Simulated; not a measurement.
# HfS2 (P-3m1): band-edge transport data

Consider the following.

```xyz
3
Lattice="3.5475 0.0000 0.0000 -1.7738 3.0722 0.0000 0.0000 0.0000 5.5760" Properties=species:S:1:pos:R:3 pbc="T T T"
Hf     0.0000     0.0000     0.0000
S      1.7738     1.0241     4.1153
S      0.0000     2.0482     1.4607
```

Computed with PBEsol+D3BJ, rigid bands (plane waves, PAW, scalar-relativistic). Cell: cell and atoms relaxed with PBEsol+d3bj.

```json
{
  "band_gap": "0.45 eV",
  "electron conductivity mass (300 K, dilute)": "0.40 (x), 0.40 (y), 1.31 (z) mₑ",
  "hole conductivity mass (300 K, dilute)": "1.82 (x), 1.82 (y), 0.21 (z) mₑ",
  "effective density of states N_c (300 K)": "5.2e19 cm⁻³",
  "effective density of states N_v (300 K)": "2.6e19 cm⁻³",
  "density_of_states_mass_electrons": "1.62 mₑ",
  "density_of_states_mass_holes": "1.02 mₑ",
  "Seebeck coefficient, n-type 1e19 cm⁻³, 300 K": "-356 μV/K",
  "Seebeck coefficient, p-type 1e19 cm⁻³, 300 K": "296 μV/K",
  "best p-type power factor at 300 K for τ = 10 fs (best axis; densities from 1e16 to 1e21 cm⁻³ tried, whether or not they can be reached)": "13.6 μW/(cm·K²) at 3e19 cm⁻³"
}
```

Rigid bands; masses and Seebeck coefficients take one relaxation time τ for all states and one kind of carrier; polarons and phonon drag are left out. Spin-orbit coupling is left out; where it splits the top of the valence band, N_v and the p-type Seebeck coefficient come out somewhat high without it. Geometry: cell and atoms relaxed with PBEsol+D3(BJ).

HfS2 (P-3m1) is the layered CdI2-type (1T) structure, the known form of this compound; the cell here is the computed one.
